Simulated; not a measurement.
Take CaO in the rock salt structure (space group Fm-3m, No. 225; a = 4.831 Å) as the base. Axes: x, y, z lie along the cube axes.

Level of theory: plane-wave PAW DFT at the PBE level (unnamed code 420 eV), no SOC.

Strains are applied to the cell and any free atomic positions relax; under biaxial strain the out-of-plane vector relaxes too.

One change was made to it. Results:

The smallest direct gap decreases by 0.01 eV, from 4.03 eV to 4.02 eV; the valence-band top at Γ (three highest levels, from the VBM) becomes 0.00, 0.00, -0.02 eV (base: 0.00, 0.00, 0.00 eV); the energy increases by 0.4 meV/atom.

Which of these changes matches the shifts?
A) biaxial strain −1.67 %, plane normal [111], relaxed out of plane
B) biaxial strain +1.67 %, plane normal [111], relaxed out of plane
C) biaxial strain −0.42 %, plane normal [111], relaxed out of plane

C, biaxial strain −0.42 %, plane normal [111], relaxed out of plane. For comparison, the valence-band top at Γ in the other runs: biaxial strain +1.67 %, plane normal [111], relaxed out of plane gives 0.00, -0.08, -0.08 eV; biaxial strain −1.67 %, plane normal [111], relaxed out of plane gives 0.00, 0.00, -0.09 eV.

Whether these cells are dynamically stable was not tested.
